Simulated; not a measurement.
## LiFeAs: magnetic orders

Consider LiFeAs (space group P4/nmm, No. 129; a = 3.7285 Å, c = 6.0555 Å; weakly magnetic (sensitive to the mesh)).

Each order is relaxed in cell and atoms; arrows give the starting signs on the magnetic atoms.

Computed with PBEsol/PAW, no spin-orbit coupling.

Notes on the quantities. space group: of the atoms, moments ignored; energy relative to the base: σ→0; to 0.01 eV only: unlike meshes or grids.

| variant | largest site moment | volume per atom | magnetic state | space group | energy relative to the base |
|---|---|---|---|---|---|
| base | 0.29 μB | 14.03 Å³ | weakly magnetic (sensitive to the mesh) | P4/nmm (No. 129) | 0.00 eV/atom |
| ↑↓↑↓ start, q = (0, 1/2, 1/2), 12 atoms | 0.24 μB | 14.03 Å³ | weakly magnetic (sensitive to the mesh) | P4/nmm (No. 129) | 0.00 eV/atom |
| ↑↓↑↓ start, q = (1/2, 1/2, 0), 12 atoms | 1.13 μB | 14.08 Å³ | antiferromagnetic (moments cancel) | Cmme (No. 67) | -0.01 eV/atom |
| ↑↓↑↓ start, q = (1/2, 1/2, 1/2), 12 atoms | 1.15 μB | 14.09 Å³ | antiferromagnetic (moments cancel) | Cmme (No. 67) | -0.01 eV/atom |
| non-magnetic | – | 14.03 Å³ | – | P4/nmm (No. 129) | 0.00 eV/atom |

Real LiFeAs shows no long-range magnetic order, so the antiferromagnetic ground state found here is a result of PBEsol. Other magnetic orders were not ruled out. Whether these cells are dynamically stable was not tested. Starting moments died away, wholly or in part, for ↑↓↑↓ start, q = (0, 1/2, 1/2), 12 atoms and the base; both ended in the 6-atom cell with small parallel Fe moments, so the former is no longer antiferromagnetic and is in effect the base's state again. Another magnetic solution may exist. Spin-polarised in the final run: ↑↓↑↓ start, q = (0, 1/2, 1/2), 12 atoms, base, ↑↓↑↓ start, q = (1/2, 1/2, 0), 12 atoms and ↑↓↑↓ start, q = (1/2, 1/2, 1/2), 12 atoms; the other runs are not.
